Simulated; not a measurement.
Mg2Ge: response to strain and stress

Take Mg$_{2}$Ge in the anti-fluorite structure (space group Fm-3m, No. 225; a = 6.367 Å) as the base. Axes: x, y, z lie along the cube axes.

Strains are applied to the cell and any free atomic positions relax; under biaxial strain the out-of-plane vector relaxes too; under stress the whole cell relaxes.

The values are results of r2SCAN (PAW, scalar-relativistic without spin-orbit coupling), not measurements.

Candidates:
(a) uniaxial stress, 3 GPa tension along z
(b) biaxial strain +0.69 %, plane normal [001], relaxed out of plane
(c) uniaxial strain ε_zz = +0.44 %
(d) isotropic strain −3.12 %
(e) uniaxial stress, 8 GPa tension along x

Notes on the quantities. energy relative to the base: free energy F.

Question: Order them by energy relative to the base, lowest first.

Answer: (c) uniaxial strain ε_zz = +0.44 % (+0.2 meV/atom), (b) biaxial strain +0.69 %, plane normal [001], relaxed out of plane (+0.9 meV/atom), (a) uniaxial stress, 3 GPa tension along z (+5.4 meV/atom), (d) isotropic strain −3.12 % (+36 meV/atom), (e) uniaxial stress, 8 GPa tension along x (+42 meV/atom)

Stability under load was not tested beyond the relaxation.
